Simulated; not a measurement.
**TiO2: response to strain**

Start from TiO2 in the rutile structure (space group P4_2/mnm, No. 136; a = 4.548 Å, c = 2.917 Å). Axes: x, y, z lie along a, b, c of the conventional cell.

Strains are applied to the cell and any free atomic positions relax.

Computed with an electronic-structure code, LDA, PAW, cutoff 420 eV, spin-orbit coupling left out.

Notes on the quantities. pressure: mean of the normal stresses, compression positive; values this small are sensitive to how tightly the atoms are relaxed, so the equal pressures at +1.67 % and +2.00 % are no sign of a plateau.

```tsv
variant	electron mass	band gap	shortest interatomic distance	pressure
base	0.52 mₑ along c, 1.1 mₑ across (at Γ)	1.86 eV	1.928 Å	0.00 GPa
tensor shear ε_xz = +0.33 %	0.51 mₑ along z, 1.1 mₑ across (at Γ)	1.86 eV	1.926 Å	0.00 GPa
tensor shear ε_xz = +2.00 %	–	1.84 eV	1.916 Å	0.07 GPa
tensor shear ε_xz = +0.67 %	0.51 mₑ along z, 1.1 mₑ across (at Γ)	1.86 eV	1.924 Å	0.01 GPa
tensor shear ε_xz = +1.00 %	0.51 mₑ along z, 1.1 mₑ across (at Γ)	1.85 eV	1.922 Å	0.02 GPa
tensor shear ε_xz = +1.33 %	0.51 mₑ along z, 1.1 mₑ across (at Γ)	1.85 eV	1.920 Å	0.04 GPa
tensor shear ε_xz = +1.67 %	0.51 mₑ along z, 1.1 mₑ across (at Γ)	1.85 eV	1.918 Å	0.07 GPa
```

Effective masses come from finite differences of ±0.01 Å⁻¹. No phonon test of stability was made. All final runs are without spin polarisation.
